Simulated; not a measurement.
Take Ni in the fcc (Cu type) structure (space group Fm-3m, No. 225; a = 3.4798 Å; ferromagnetic) as the base.

The other end (x = 1) is Cu in the fcc (Cu type) structure (space group Fm-3m, No. 225): 11.46 Å³/atom, gap zero.

Computed with r2SCAN (plane waves to 500 eV, PAW, without spin-orbit coupling), earlier PAW set.

Base values:

- Shortest interatomic distance = 2.461 Å
- Magnetic state = ferromagnetic

It is then changed as follows: a fraction x = 0.75 of the Ni sites is given to Cu, ordered in a cell of 4 atoms (starting symmetry Pmmm) and fully relaxed.

Tabulated Pauling electronegativity and covalent radius: Ni 1.91, 1.24 Å; Cu 1.90, 1.32 Å.

Starting cell:

```
CELL_PARAMETERS angstrom
      0.00000    -1.77736    -1.77736
     -3.55473     0.00000     0.00000
      0.00000     3.55473    -3.55473
ATOMIC_POSITIONS crystal
  Cu 0.00000 0.00000 0.00000
  Cu 0.50000 0.50000 0.75000
  Ni 0.00000 0.00000 0.50000
  Cu 0.50000 0.50000 0.25000
```

Predict the new mixing energy.

The mixing energy amounts to +0.03 eV/atom (to 0.01 eV only: unlike meshes or grids).

Estimate the effect on the shortest interatomic distance.

The shortest interatomic distance rises by 0.0205 Å to 2.481 Å.

What does the calculation give for the magnetic state after the change?

The magnetic state becomes non-magnetic (base: ferromagnetic).

The magnetic state is the one reached from the starting moments; the real material's order can differ, and small cells can't hold many antiferromagnetic ones. Each cell is one ordered arrangement of few atoms, which overstates ordering effects compared with a random alloy. No phonon test of stability was made. Seeded moments were not kept for x(Cu) = 0.75, 4 atoms, Pmmm. Spin-polarised in the final run: base; the other runs are not.

The program is a quantum-chemistry and plane-wave code.
